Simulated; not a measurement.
A structure of fcc Pt (0 0 1) on germanium (0 0 1) (film strained to the substrate, faces as cut) off equilibrium:

```xyz
24
Lattice="4.0729 0.0000 -0.0188 0.0000 4.0729 -0.0020 -1.8437 2.0184 28.4531" Properties=species:S:1:pos:R:3 pbc="T T T"
Ge     0.2271     4.1330     2.0167
Ge     2.2607     4.3603     0.5723
Ge     2.1209     2.0479     4.8968
Ge     0.1066     2.0952     3.4672
Ge    -0.0282     4.0722     7.7957
Ge     2.0132     4.0779     6.3363
Ge     2.0025     2.0478    10.6797
Ge    -0.0486     2.0376     9.2433
Ge     0.1441     4.1442    13.5570
Ge     2.1438     4.0943    12.1131
Ge     2.3826     2.2681    16.4410
Ge     0.3331     2.1159    15.0064
Pt     2.4247     2.2910    19.8640
Pt     0.3888     4.3257    19.8913
Pt     0.3611     2.2820    17.9272
Pt     2.4025     4.3128    17.8832
Pt    -1.6320     2.2856    23.7058
Pt     0.4065     4.3248    23.6928
Pt     0.4011     2.2958    21.7839
Pt     2.4386     4.3313    21.7742
Pt    -1.6206     2.2808    27.5574
Pt     0.4181     4.3235    27.5816
Pt     0.4096     2.2818    25.6049
Pt    -1.6247     4.3175    25.5976
```

The numbers are results of PBE (plane waves to 420 eV, PAW), not measurements. Scalar-relativistic, without spin–orbit coupling; the runs are not spin-polarised. Its k-point mesh 8×8×1, Fermi–Dirac width 0.05 eV.

Problem. What forces act on the atoms (eV/Å, in the order given), and what is the pressure?

Solution. 
| atom | Fx | Fy | Fz |
|---|---|---|---|
| Ge1 | -0.080 | 0.132 | 0.465 |
| Ge2 | -0.042 | -0.091 | 0.090 |
| Ge3 | 0.057 | 0.062 | 0.054 |
| Ge4 | -0.100 | -0.091 | -0.120 |
| Ge5 | 0.067 | 0.038 | 0.025 |
| Ge6 | 0.091 | 0.028 | 0.022 |
| Ge7 | 0.140 | 0.045 | -0.024 |
| Ge8 | 0.093 | 0.022 | -0.057 |
| Ge9 | -0.058 | -0.039 | 0.180 |
| Ge10 | 0.050 | 0.025 | -0.055 |
| Ge11 | -0.047 | 0.028 | -0.097 |
| Ge12 | -0.119 | 0.065 | -0.497 |
| Pt13 | -0.027 | -0.054 | 0.128 |
| Pt14 | -0.011 | 0.006 | 0.144 |
| Pt15 | 0.035 | -0.034 | 0.168 |
| Pt16 | -0.005 | -0.037 | -0.002 |
| Pt17 | 0.000 | 0.018 | -0.037 |
| Pt18 | 0.005 | -0.013 | -0.361 |
| Pt19 | -0.034 | -0.034 | 0.030 |
| Pt20 | -0.013 | -0.040 | 0.374 |
| Pt21 | 0.003 | -0.040 | -0.130 |
| Pt22 | -0.003 | 0.021 | 0.023 |
| Pt23 | 0.005 | -0.019 | -0.135 |
| Pt24 | -0.008 | 0.003 | -0.188 |

Pressure: -0.31 GPa.
